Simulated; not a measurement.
Data:

```yaml
crystal:
  lattice:
    - [3.48552, 0.00000, 0.00000]
    - [1.74276, 3.01855, 0.00000]
    - [0.00000, 0.00000, 9.29709]
  atoms:
    - { symbol: Ga, position: [0.33333, 0.33333, 0.18346] }
    - { symbol: Ga, position: [0.66667, 0.66667, 0.81654] }
    - { symbol: S, position: [0.00000, 0.00000, 0.00000] }
    - { symbol: S, position: [0.33333, 0.33333, 0.69256] }
    - { symbol: S, position: [0.66667, 0.66667, 0.30744] }
```

No spin polarisation.

Method: Kohn–Sham DFT with the r2SCAN functional, run with PAW and 500 eV plane waves, without spin-orbit coupling. Γ-centred 11×11×4 mesh, Fermi–Dirac width 0.05 eV.

Q: Predict the smallest direct gap, in-plane stress and space group.

A: The smallest direct gap comes out as 1.07 eV and the mean in-plane stress (compression positive) comes out as +3.1 GPa. The space group is P-3m1 (No. 164).

Relaxations can't break the symmetry they start with, and stability was not tested.
